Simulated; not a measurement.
BP (R3m), the program with r2SCAN with spin-orbit coupling, rigid bands: Condition of this run: uniaxial stress along [111] of 2 GPa (compression positive) (the target of the relaxation). band gap 1.37 eV, N_c = 4.09e19 cm⁻³ and N_v = 1.26e19 cm⁻³ at 300 K, conductivity masses of 0.323 mₑ (electrons) and 0.381 mₑ (holes). Take k_BT = 0.02585 eV.

Task: Find the intrinsic carrier density and the intrinsic Fermi level.

Result: n_i = √(N_c N_v) exp(−E_g/2k_BT) = 2.27e19 × exp(−26.50) = 7.1e7 cm⁻³. The level lies (k_BT/2) ln(N_v/N_c) = -15 meV from mid-gap (positive towards the conduction band). Each 0.1 eV added to the gap lowers n_i by a factor of 6.9.

Task: What built-in voltage has an abrupt junction with N_A = 1e16 and N_D = 1e18 cm⁻³, all dopants ionised?

Result: V_bi = E_g/e − (k_BT/e) ln(N_c N_v/(N_A N_D)) = 1.37 − 0.02585 × 10.85 = 1.09 V. It follows the computed gap one for one.

Task: What thermal injection velocity √(2k_BT/πm) limits a ballistic channel?

Result: 9.47e6 cm/s for electrons and 8.72e6 cm/s for holes, a ratio of √(m_h/m_e) = 1.09, for dilute carriers.

Rigid, parabolic bands with the computed gap; masses take one relaxation time for all states.
